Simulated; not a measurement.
The parent structure is ZnCu2GeS4 (space group I-4, No. 82; a = 5.267 Å, c = 10.485 Å). Axes: x, y, z lie along a, b, c of the conventional cell.

One thing is altered: biaxial strain −0.55 %, plane normal [001], relaxed out of plane (Cartesian); in-plane vectors clamped, the third vector and the atoms free.

Levels (PAW, earlier PAW set): PBEsol (420 eV, no spin-orbit coupling); PBEsol+SOC (420 eV, spin-orbit coupling included).

The geometry is relaxed with PBEsol.

PBEsol lowest conduction level above the VBM at special points: Γ 0.63 eV; X 0.81 eV; G 1.06 eV; R 1.06 eV
PBEsol gap character: direct at Γ
PBEsol valence-band top at Γ: 0.00, -0.05, -0.05 eV

With PBEsol+SOC at the same geometry, the lowest conduction level above the VBM at special points becomes Γ 0.62 eV; X 0.81 eV; G 1.05 eV; R 1.05 eV (PBEsol: Γ 0.63 eV; X 0.81 eV; G 1.06 eV; R 1.06 eV); the gap character is still direct at Γ; the valence-band top at Γ (three highest Kramers pairs, from the VBM) changes from 0.00, -0.05, -0.05 eV to 0.00, -0.05, -0.07 eV.

Single points use the geometry relaxed with PBEsol. The spin-orbit shifts are approximate. No phonon test of stability was made. The runs without spin-orbit coupling are not spin-polarised.
